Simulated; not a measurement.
A calculation on TaS2 (R3m, No. 160, 3 atoms in the cell; start mp-10014; a measured phase of this formula has another space group) returned lattice constant a 3.328 Å, lattice parameter c 20.269 Å.

**Question.** Which level of theory produced these numbers?
A) PBE
B) PBE-D3(BJ)
C) LDA
D) HSE06

**Answer.** D, HSE06

The others give: PBE 3.341 Å, 20.914 Å; LDA 3.270 Å, 17.725 Å; PBE-D3(BJ) 3.301 Å, 17.875 Å.

Unless a cell is named, each level is at its own relaxed cell (HSE06 21.60, LDA 18.23, PBE 22.46, PBE-D3(BJ) 18.74 Å³/atom).

Caveats: the relaxation could not lower the start's symmetry, so the cell can be a saddle point above a distorted one (PBE, LDA, PBE-D3(BJ), HSE06). The program's density-functional and Hartree–Fock values are scalar-relativistic unless marked +SOC, with PAW data made under PBE.

A start named mp-… is a Materials Project structure, which need not be a measured phase.
